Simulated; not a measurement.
Substrate model: Si(100) 2x1 dimer surface, one row of 4 dimers, 5 layers, bottom layer H-capped and fixed, every top atom capped by H; cell 7.7 x 15.3 Å; H removed to leave two bare dimers; about 5 Å thick over the host's atoms, 24 atoms held; the lower dihydride is canted and the layers over it are shifted sideways by a few tenths of an Å, alike in all states. These are PBE-D3(BJ) (plane waves to 420 eV, PAW) values and carry that method's errors. Sampling: 2x1x1 k points. The slab states were run without spin polarisation. Once the P-H bond is broken, P has only two bonds and one Si atom is left bare, so a state with unpaired electrons may lie lower there; it was not tried, and both barriers are those of the closed-shell path. Results hold for this slab, coverage and mesh. Each barrier is the saddle point's height over the relaxed start (climbing-image NEB, finished by a saddle search where needed); no vibrational corrections are included. The program's default check of the saddle order raised no doubt, which doesn't prove first order. The ends were relaxed from one prepared geometry each.

Structure at the top of the path for: the adsorbed fragment of PH3 loses a further H to the nearest free site, starting from the product of an earlier step (PH3 dissociates at its P-H bond, P on Si and H on Si (intradimer)).

```xyz
64
Lattice="7.6672 0.0000 0.0000 0.0000 15.3343 0.0000 0.0000 0.0000 24.5000" Properties=species:S:1:pos:R:3 pbc="T T T"
Si     1.7056     0.6326     7.6278
Si     1.8857     4.5189     7.2302
Si     4.1075     0.6184     7.6328
Si     4.1736     4.5875     7.6640
Si     1.0691     2.5226     6.3737
Si     1.0036     6.4794     6.3736
Si     4.7144     2.5867     6.4829
Si     4.6514     6.4083     6.2771
Si     2.9317     2.4706     4.9264
Si     2.8347     6.2936     4.8548
Si     6.6989     2.5455     5.1542
Si     6.6859     6.3784     5.0911
Si     2.8792     0.5355     3.5885
Si     2.8684     4.3564     3.5721
Si     6.7058     0.6252     3.7487
Si     6.7127     4.4521     3.7322
Si     0.9584     0.9584     2.3772
Si     0.9584     4.7920     2.3772
Si     4.7920     0.9584     2.3772
Si     4.7920     4.7920     2.3772
H      0.8381     0.3886     1.0000
H      0.9544     2.4446     2.1757
H      0.8380     4.2223     1.0000
H      0.9541     6.2783     2.1764
H      4.9120     0.3885     1.0001
H      4.7962     2.4446     2.1760
H      4.9121     4.2222     1.0000
H      4.7968     6.2783     2.1766
H      4.6238     0.5738     9.0419
H      1.1447     0.6455     9.0198
Si     1.7007     8.3328     7.6356
Si     1.6882    12.1435     7.6162
Si     4.0994     8.2062     7.7145
Si     4.0938    12.1154     7.6253
Si     1.0741    10.2286     6.3950
Si     1.0723    14.0602     6.3945
Si     4.7104    10.1561     6.4600
Si     4.6956    14.0348     6.3903
Si     2.9070    10.1214     4.9387
Si     2.8823    13.9650     4.9050
Si     6.7097    10.1989     5.1622
Si     6.7154    14.0350     5.1447
Si     2.8699     8.2205     3.5775
Si     2.8793    12.0300     3.5975
Si     6.7120     8.3083     3.7304
Si     6.7080    12.1193     3.7474
Si     0.9584     8.6256     2.3772
Si     0.9584    12.4591     2.3772
Si     4.7920     8.6256     2.3772
Si     4.7920    12.4591     2.3772
H      0.8381     8.0558     1.0000
H      0.9544    10.1118     2.1757
H      0.8380    11.8894     1.0000
H      0.9541    13.9454     2.1764
H      4.9120     8.0557     1.0001
H      4.7962    10.1118     2.1760
H      4.9121    11.8894     1.0000
H      4.7968    13.9454     2.1766
H      1.1412    12.1309     9.0140
H      4.6202    12.1569     9.0298
P      4.7363     7.5453     9.7359
H      1.0985     8.2778     9.0092
H      4.5075     5.3423     9.0301
H      6.1153     7.4750     9.3288
```

```json
{
 "forward_barrier": "1.01 eV",
 "backward_barrier": "0.22 eV",
 "path_length": "4.76 Å",
 "band_iterations": "8",
 "movable_images": "5",
 "Barrier without the D3 term at these geometries": "0.98 eV",
 "cost_of_this_run": "around 80 core-minutes (rough)"
}
```
